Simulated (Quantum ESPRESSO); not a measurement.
Convergence series on a (001) slab of CoAl (cut from a parent of space group no. 221; 8 atoms in the cell)

```
CELL_PARAMETERS angstrom
      2.85628     0.00000     0.00000
      0.00000     2.85628     0.00000
      0.00000     0.00000    22.01000
ATOMIC_POSITIONS crystal
  Al 0.50000 0.50000 0.27260
  Al 0.50000 0.50000 0.40254
  Al 0.50000 0.50000 0.53248
  Al 0.50000 0.50000 0.66243
  Co 0.00000 0.00000 0.33757
  Co 0.00000 0.00000 0.46752
  Co 0.00000 0.00000 0.59746
  Co 0.00000 0.00000 0.72740
```

Level of theory: PBE, PSlibrary PAW (PBE) pseudopotentials (plane waves; Quantum ESPRESSO).

The starting cell has typed, rounded lattice constants, without a prior relaxation at this level. The slab is cut from that crystal, and its faces are unrelaxed. Its lattice was rescaled in the plane by a random factor within 2.5 % of one. Spin polarisation is off. Without a gap this mesh is coarse (it stands for a supercell whose shortest in-plane vector is 17 Å).

Held fixed: occupations = smearing; smearing = gauss; degauss = 0.0147 Ry; mixing_mode = local-TF; potentials = {Al: Al.pbe-n-kjpaw_psl.1.0.0.UPF, Co: Co.pbe-n-kjpaw_psl.1.0.0.UPF}; K_POINTS = automatic 6 6 1 0 0 0; tefield = true; dipfield = true; edir = 3; emaxpos = 0.97; eopreg = 0.05; eamp = 0; conv_thr = 1e-10 Ry; mixing_beta = 0.4. Moved along with it: ecutrho.

ΔF is the free energy per atom less that of the last row (88 Ry).

| ecutwfc | ΔF (meV/atom) | largest force (eV/Å) | plane waves | iterations |
|---|---|---|---|---|
| 20 Ry | 3363.1 | 1.455 | 1860 | 37 |
| 25 Ry | 576.0 | 0.905 | 2591 | 35 |
| 30 Ry | [?] | 0.921 | 3389 | 35 |
| 35 Ry | 35.2 | 0.912 | 4264 | 37 |
| 40 Ry | [?] | 0.912 | 5251 | 34 |
| 45 Ry | 19.8 | 0.912 | 6224 | 35 |
| 50 Ry | 8.8 | 0.911 | 7336 | 32 |
| 57 Ry | 3.1 | 0.911 | 8851 | 32 |
| 65 Ry | 2.7 | 0.911 | 10782 | 37 |
| 75 Ry | 1.31 | 0.911 | 13403 | 36 |
| 88 Ry | 0.00 | 0.911 | 17008 | 34 |

### Question
Fill in the missing entries.

### Answer

- 30 Ry, ΔF (meV/atom): 83.3
- 40 Ry, ΔF (meV/atom): 31.6
